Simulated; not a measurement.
Take AlN in the zinc blende structure (space group F-43m, No. 216; a = 4.403 Å) as the base. Axes: x, y, z lie along the cube axes.

Structures relaxed with DFT with PBE, PAW potentials and a 420 eV plane-wave cutoff, no SOC.

Base:

Simulated powder pattern, Cu Kα1, λ = 1.54056 Å (kinematic, ideal powder, no thermal factors, no anomalous dispersion; the 8 strongest lines at most, above 2 %, up to 2θ = 90°):

```json
[
 {"2θ (°)": "35.28", "I/Imax (%)": "100", "hkl": "(111)"},
 {"2θ (°)": "40.96", "I/Imax (%)": "11", "hkl": "(200)"},
 {"2θ (°)": "59.31", "I/Imax (%)": "50", "hkl": "(220)"},
 {"2θ (°)": "70.93", "I/Imax (%)": "33", "hkl": "(311)"},
 {"2θ (°)": "74.60", "I/Imax (%)": "3.5", "hkl": "(222)"},
 {"2θ (°)": "88.81", "I/Imax (%)": "7.3", "hkl": "(400)"}
]
```

One thing is altered: biaxial strain +1.25 %, plane normal [111], relaxed out of plane (Cartesian); in-plane vectors clamped, the third vector and the atoms free.

Problem. How do the reflections move or split?

Solution. 
Simulated powder pattern, Cu Kα1, λ = 1.54056 Å (kinematic, ideal powder, no thermal factors, no anomalous dispersion; the 8 strongest lines at most, above 2 %, up to 2θ = 90°):

```json
[
 {"2θ (°)": "34.89", "d (Å)": "2.569", "I/Imax (%)": "100", "hkl": "(111)"},
 {"2θ (°)": "35.43", "d (Å)": "2.531", "I/Imax (%)": "33", "hkl": "(1 -1 1)"},
 {"2θ (°)": "40.67", "d (Å)": "2.217", "I/Imax (%)": "14", "hkl": "(200)"},
 {"2θ (°)": "58.51", "d (Å)": "1.576", "I/Imax (%)": "34", "hkl": "(220)"},
 {"2θ (°)": "59.23", "d (Å)": "1.559", "I/Imax (%)": "32", "hkl": "(202)"},
 {"2θ (°)": "69.97", "d (Å)": "1.344", "I/Imax (%)": "11", "hkl": "(131)"},
 {"2θ (°)": "70.30", "d (Å)": "1.338", "I/Imax (%)": "23", "hkl": "(311)"},
 {"2θ (°)": "70.95", "d (Å)": "1.327", "I/Imax (%)": "11", "hkl": "(3 -1 1)"}
]
```

The indices refer to the base's conventional cell; one index is shown for lines that coincide. The space group is now R3m (No. 160).

Whether these cells are dynamically stable was not tested. This is not the structure that AlN has at room temperature and ambient pressure.
